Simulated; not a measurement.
A structure of (Ti,Sn)O2 alloy cell SnTi7O16 (polar orthorhombic (Pca2_1) start) off equilibrium:

```yaml
crystal:
  lattice:
    - [5.59870, -0.00323, 0.00010]
    - [-0.00378, 9.26900, -0.01985]
    - [-0.00019, -0.01016, 4.98194]
  atoms:
    - { symbol: Ti, position: [0.58096, 0.37536, 0.29478] }
    - { symbol: Ti, position: [0.55866, 0.87526, 0.29444] }
    - { symbol: Ti, position: [0.92550, 0.37468, 0.79501] }
    - { symbol: Sn, position: [0.91618, 0.87492, 0.79480] }
    - { symbol: Ti, position: [0.42100, 0.13026, 0.79175] }
    - { symbol: Ti, position: [0.42069, 0.61969, 0.79739] }
    - { symbol: Ti, position: [0.07562, 0.12747, 0.29512] }
    - { symbol: Ti, position: [0.07591, 0.62272, 0.29468] }
    - { symbol: O, position: [0.87425, 0.48650, 0.12573] }
    - { symbol: O, position: [0.86460, 0.99416, 0.14217] }
    - { symbol: O, position: [0.62929, 0.48841, 0.62776] }
    - { symbol: O, position: [0.62613, 0.99110, 0.62073] }
    - { symbol: O, position: [0.14279, 0.01831, 0.61396] }
    - { symbol: O, position: [0.13053, 0.50992, 0.62959] }
    - { symbol: O, position: [0.36713, 0.01010, 0.11751] }
    - { symbol: O, position: [0.37709, 0.50918, 0.12895] }
    - { symbol: O, position: [0.37717, 0.24084, 0.46025] }
    - { symbol: O, position: [0.36762, 0.73983, 0.47168] }
    - { symbol: O, position: [0.13081, 0.23997, 0.95968] }
    - { symbol: O, position: [0.14289, 0.73168, 0.97521] }
    - { symbol: O, position: [0.62964, 0.26169, 0.96117] }
    - { symbol: O, position: [0.62605, 0.75887, 0.96881] }
    - { symbol: O, position: [0.87419, 0.26331, 0.46348] }
    - { symbol: O, position: [0.86530, 0.75575, 0.44734] }
```

These are PBE (plane waves to 420 eV, PAW) values and carry that method's errors. No spin–orbit coupling; the runs are not spin-polarised. Its k-point mesh 4×2×4, Fermi–Dirac width 0.01 eV.

**Question.** What forces act on the atoms (eV/Å, in the order given), and what is the pressure?

**Answer.** 
```tsv
atom	Fx	Fy	Fz
Ti1	-0.075	-0.005	-0.003
Ti2	-0.247	-0.005	0.003
Ti3	0.078	0.013	-0.004
Sn4	0.133	-0.001	-0.001
Ti5	0.034	-0.073	-0.049
Ti6	0.033	0.075	0.039
Ti7	-0.059	-0.064	-0.015
Ti8	-0.071	0.070	0.011
O9	0.005	0.034	0.032
O10	0.055	0.047	-0.028
O11	0.044	-0.028	-0.049
O12	0.025	-0.028	-0.073
O13	0.000	0.018	0.064
O14	0.006	-0.023	0.005
O15	-0.012	0.085	-0.018
O16	-0.011	-0.001	-0.014
O17	-0.017	-0.009	0.015
O18	-0.022	-0.088	0.018
O19	0.000	0.023	0.001
O20	-0.001	-0.021	-0.055
O21	0.035	0.024	0.051
O22	0.025	0.028	0.066
O23	0.004	-0.028	-0.021
O24	0.041	-0.043	0.023
```

Pressure: -1.27 GPa.
